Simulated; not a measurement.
The parent structure is InSb in the rock salt structure (space group Fm-3m, No. 225), a hypothetical phase at zero pressure, where real InSb is zinc blende.

```
InSb
1.0
    0.00000     3.04400     3.04400
    3.04400     0.00000     3.04400
    3.04400     3.04400     0.00000
Sb In
1 1
Direct
  0.00000   0.00000   0.00000
  0.50000   0.50000   0.50000
```

Cartesian axes are those of the cell as printed.

The values are results of Kohn–Sham DFT with the r2SCAN functional, run with PAW and 500 eV plane waves, no spin-orbit coupling, not measurements.

Base values:

| Quantity | Result |
|---|---|
| Pressure | 0.0 GPa |
| Shortest interatomic distance | 3.044 Å |
| Space group | Fm-3m (No. 225) |

Now apply this change: tensile biaxial strain of 4.18 % in the plane normal to [001], as in epitaxy on a mismatched substrate; the out-of-plane cell vector and the atoms relax.

Q: What happens to the pressure?

A: The pressure goes from zero to -2.7 GPa.

Q: What does the calculation give for the energy relative to the base after the change?

A: The energy increases by 34 meV/atom.

Q: Predict the new shortest interatomic distance.

A: The shortest interatomic distance shrinks by 0.046 Å to 2.998 Å.

Q: Predict the new space group.

A: The space group goes from Fm-3m (No. 225) to I4/mmm (No. 139).

Relaxations can't break the symmetry they start with, and stability was not tested.
